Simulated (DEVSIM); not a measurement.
Device: TiN/SiO2/p-Ge capacitor, at 250 K.

| layer (left to right) | material | thickness (nm) | Na (cm⁻³) |
|---|---|---|---|
| 1 | SiO2 | 28.0 | - |
| 2 | Ge | 9900 | 3.6e14 |

Metal gate on the left, work function 4.7 eV. Fixed charge at the semiconductor interface 0 cm⁻² (in units of +e); no interface traps.

Constants are typed, rounded textbook-type inputs, not results; the design itself was drawn at random and stands for no fabricated device. Values at 300 K; Nc and Nv go as T^1.5, mobilities as T to minus their exponent, the gap by Varshni's rule with the affinity fixed.

```
parameter         SiO2        Ge
----------------  ----  --------
gap (eV)             9     0.664
affinity (eV)      0.9         4
permittivity       3.9        16
Nc (cm⁻³)            -   1.04e19
Nv (cm⁻³)            -      6e18
Varshni α (eV/K)     -  0.000477
Varshni β (K)        -       235
```

Simulated with DEVSIM: 1D Poisson equation in equilibrium, Boltzmann statistics, complete ionisation; no quantum confinement or tunnelling. Metal contacts follow the ideal Schottky-Mott rule: no Fermi-level pinning, no interface dipoles.

Give the band bending (positive: bands bend down) and minority sheet density.


| Vg (V) | ψs (V) | minority carriers (cm⁻²) |
|---|---|---|
| -0.65 | -0.165 | < 1e8 |
| -0.5 | -0.156 | < 1e8 |
| -0.35 | -0.144 | < 1e8 |
| -0.2 | -0.128 | < 1e8 |
| -0.05 | -0.104 | < 1e8 |
| 0.1 | -0.063 | < 1e8 |
| 0.25 | 0.020 | < 1e8 |
| 0.4 | 0.143 | < 1e8 |
| 0.55 | 0.274 | 2.8e9 |
| 0.7 | 0.351 | 5.5e10 |
| 0.85 | 0.382 | 1.4e11 |
| 1 | 0.402 | 2.5e11 |
| 1.15 | 0.415 | 3.5e11 |
| 1.3 | 0.426 | 4.6e11 |
| 1.45 | 0.434 | 5.7e11 |
| 1.6 | 0.441 | 6.8e11 |
| 1.75 | 0.447 | 7.9e11 |
